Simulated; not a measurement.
**C with two functionals, strain tensor (xx, yy, zz, yz, xz, xy) = (+1.41, −1.82, −0.11, −0.09, +0.87, −0.05) %**

The reference is C in the diamond structure (space group Fd-3m, No. 227; a = 3.5716 Å). Axes: x, y, z lie along the cube axes.

(Cell as relaxed with PBE.)

Levels (PAW): PBE (420 eV, no SOC); PBEsol (420 eV, spin-orbit coupling left out).

Each level relaxes its own structure.

| base | PBE | PBEsol |
|---|---|---|
| volume per atom | 5.69 Å³ | 5.61 Å³ |
| lattice parameter a | 3.572 Å | 3.554 Å |
| band gap | 4.13 eV | 4.03 eV |

Perturbation: strain tensor (xx, yy, zz, yz, xz, xy) = (+1.41, −1.82, −0.11, −0.09, +0.87, −0.05) %, atoms relaxed at fixed cell.

```csv
quantity,PBE,PBEsol
"pressure (mean of the normal stresses, compression positive)",2.56 GPa,2.64 GPa
"valence-band top at Γ (three highest levels, from the VBM)","0.00, -0.24, -0.49 eV","0.00, -0.24, -0.49 eV"
band gap,3.48 eV,3.37 eV
```

PBE's pressure lies 0.08 GPa below PBEsol's; PBE's band gap lies 0.104 eV above PBEsol's; the two agree on the valence-band top at Γ. Neither level is exact; PBEsol is the comparison here, not a measurement.

Stability against distortions was not tested.
